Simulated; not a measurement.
Pressure series in ZrO2

Start from ZrO$_{2}$ (space group P4_2/nmc, No. 137).

```
CELL_PARAMETERS angstrom
      3.62104     0.00000     0.00000
      0.00000     3.62104     0.00000
      0.00000     0.00000     5.28279
ATOMIC_POSITIONS crystal
  Zr 0.00000 0.00000 0.00000
  Zr 0.50000 0.50000 0.50000
  O  0.00000 0.50000 0.19278
  O  0.00000 0.50000 0.69278
  O  0.50000 0.00000 0.30722
  O  0.50000 0.00000 0.80722
```

Cell and atoms are relaxed at each pressure.

Level of theory: PBE, spin-orbit coupling left out.

Notes on the quantities. enthalpy: H = E + PV relative to the base's energy.

| change | enthalpy | electron mass | gap character |
|---|---|---|---|
| base | – | 2.3 mₑ along c, 0.61 mₑ across (at Γ) | indirect, k = (0.222, 0.222, 0) in the run's primitive reciprocal basis → Γ |
| pressure −2 GPa | -0.15 eV/atom | 2.3 mₑ along c, 0.62 mₑ across (at Γ) | – |
| pressure −1 GPa | -0.07 eV/atom | 2.3 mₑ along c, 0.61 mₑ across (at Γ) | indirect, k = (0.222, 0.222, 0) in the run's primitive reciprocal basis → Γ |
| pressure 0.9 GPa | +0.06 eV/atom | 2.3 mₑ along c, 0.61 mₑ across (at Γ) | indirect, k = (0.222, 0.222, 0) in the run's primitive reciprocal basis → Γ |
| pressure 2.1 GPa | +0.15 eV/atom | 2.3 mₑ along c, 0.61 mₑ across (at Γ) | indirect, k = (0.222, 0.222, 0) in the run's primitive reciprocal basis → Γ |
| pressure 4.5 GPa | +0.32 eV/atom | 2.2 mₑ along c, 0.60 mₑ across (at Γ) | indirect, k = (0.222, 0.222, 0) in the run's primitive reciprocal basis → Γ |
| pressure 9 GPa | +0.63 eV/atom | 2.1 mₑ along c, 0.59 mₑ across (at Γ) | – |
| pressure 15 GPa | +1.04 eV/atom | 2.1 mₑ along c, 0.57 mₑ across (at Γ) | indirect, A → Γ |
| pressure 30 GPa | +2.01 eV/atom | (withheld) | (withheld) |

### Question
Some entries are withheld; estimate them.

### Answer

- pressure 30 GPa, electron mass: 1.9 mₑ along c, 0.54 mₑ across (at Γ)
- pressure 30 GPa, gap character: indirect, M → Γ

Load acts through the strain it causes; cell and atoms are relaxed under it. Masses are band curvatures over ±0.01 Å⁻¹ around the edge. Stability against distortions was not tested. No other phases were tried under pressure. This is not the structure that ZrO2 has at room temperature and ambient pressure.
